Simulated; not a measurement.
Starting geometry of a relaxation of a model of amorphous La$_{12}$Si$_{12}$O$_{42}$. The glass was first made by melting and cooling with a machine-learned potential (CHGNet), and this relaxation carries on from an earlier calculation, so its small energy change doesn't measure that potential's quality. It is a model cell: composition and starting density were chosen by hand, and all elements were melted together.

```
La2O7Si2
1.0
    9.98181     0.00000     0.00000
    0.00000     9.98181     0.00000
    0.00000     0.00000     9.98181
La Si O
12 12 42
Direct
  0.95995   0.93920   0.12633
  0.73678   0.90766   0.66510
  0.99589   0.32222   0.11836
  0.64574   0.10491   0.26134
  0.07212   0.11481   0.75345
  0.21018   0.63665   0.30219
  0.89095   0.44378   0.49945
  0.34611   0.82763   0.64316
  0.31523   0.10568   0.07468
  0.53846   0.44848   0.22049
  0.23842   0.30295   0.45297
  0.67607   0.53171   0.86603
  0.74725   0.16405   0.91561
  0.19296   0.98885   0.41289
  0.20544   0.78031   0.98900
  0.54300   0.79171   0.29129
  0.60603   0.64932   0.55700
  0.30238   0.48899   0.96761
  0.96864   0.75130   0.79879
  0.16040   0.52843   0.69011
  0.91939   0.08631   0.41942
  0.80401   0.64437   0.21097
  0.58935   0.35357   0.56215
  0.47170   0.14651   0.75470
  0.23269   0.10928   0.30777
  0.45046   0.67047   0.23938
  0.75496   0.05980   0.04425
  0.95597   0.70321   0.21424
  0.53461   0.50585   0.51364
  0.32703   0.13903   0.82890
  0.26063   0.84176   0.41274
  0.48781   0.22720   0.16348
  0.49334   0.93805   0.24472
  0.27181   0.52194   0.80903
  0.58927   0.18790   0.86461
  0.89813   0.15314   0.26826
  0.54762   0.77590   0.46191
  0.11065   0.37734   0.65081
  0.71169   0.38651   0.66491
  0.63824   0.28666   0.42285
  0.21825   0.36396   0.03011
  0.77716   0.51578   0.31086
  0.97376   0.19250   0.52866
  0.74427   0.58157   0.07137
  0.33312   0.44159   0.31773
  0.76745   0.65545   0.55763
  0.99715   0.88225   0.70542
  0.20053   0.87855   0.11853
  0.29200   0.83528   0.86598
  0.06860   0.11946   0.01057
  0.22315   0.60876   0.56319
  0.02889   0.96384   0.38461
  0.05885   0.41771   0.33487
  0.80842   0.31134   0.95974
  0.22033   0.04678   0.56609
  0.51565   0.00442   0.68441
  0.46496   0.48469   0.98393
  0.83129   0.09377   0.79189
  0.70464   0.77738   0.24598
  0.46479   0.26797   0.63386
  0.04295   0.77744   0.94519
  0.55005   0.69509   0.70486
  0.77972   0.01232   0.45916
  0.23966   0.62700   0.04448
  0.80926   0.73879   0.82822
  0.02050   0.60571   0.73886
```

These are PBE, scalar-relativistic without spin-orbit coupling (plane waves to 420 eV, PAW) values and carry that method's errors. Sampling: the zone centre alone; Fermi-Dirac width 0.02 eV; no spin polarisation. The cell may change its volume, not its shape.

Neighbours within La-La 3.96 Å, La-Si 3.20 Å, La-O 3.02 Å, Si-Si 2.60 Å, Si-O 1.92 Å, O-O 1.58 Å count as bonded. Two cations that share two anions don't count as bonded, nor two that share one unless they lie closer than La-La 3.85 Å, La-Si 3.11 Å, Si-Si 2.38 Å.

What does the relaxation do?

The energy falls by 2 meV/atom in 14 steps, and the largest force component goes from 0.31 to 0.022 eV/Å. Self-consistency was reached. The volume changes by -0.3 %, to 992.1 Å³ (the energy change holds a step of up to some meV/atom where a fresh plane-wave basis is taken at the new cell). Stress components of up to 1.4 GPa stay. Mean coordination at one set of cut-offs (metal atoms count anions alone where O, N, F or Cl are present): La 6.67 to 6.67, Si 4.00 to 4.00, O 3.05 to 3.05.

Which 12 atoms move most, and how (Å, apart from the cell's own change and a common shift)?


```csv
atom,dx,dy,dz
O44,0.84,-0.22,-0.15
O59,-0.05,-0.30,-0.34
La3,-0.15,0.20,-0.05
Si22,0.20,-0.11,-0.07
La9,-0.06,0.21,-0.03
O37,0.15,-0.09,-0.14
O28,0.09,0.07,0.19
O66,0.01,0.01,0.19
O35,-0.14,-0.11,0.05
O54,-0.18,-0.02,0.00
Si16,0.04,-0.11,-0.13
O39,-0.08,0.01,0.14
```
